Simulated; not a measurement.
For GeTe (Fm-3m, No. 225; start COD 1539475), PBE (plane waves, PAW) gives:

| Item | Result |
|---|---|
| lattice constant a | 6.013 Å |
| cohesive energy | 3.15 eV/atom |

Task: What does r²SCAN+rVV10 (plane waves, PAW) give for the same quantities?

Result: 
- lattice constant a: 5.942 Å (decreases by 1.2 %)
- cohesive energy: 3.30 eV/atom (increases by 0.15 eV/atom)

Changes are worked out from the printed values.

Unless a cell is named, each level is at its own relaxed cell (PBE 27.18, r²SCAN+rVV10 26.22 Å³/atom).

Levels without +SOC leave out spin–orbit coupling, which shifts energies and cells of such heavy elements.

Caveats: the relaxation could not lower the start's symmetry, so the cell can be a saddle point above a distorted one (PBE, r²SCAN+rVV10). The program's density-functional and Hartree–Fock values are scalar-relativistic unless marked +SOC, with PAW data made under PBE.
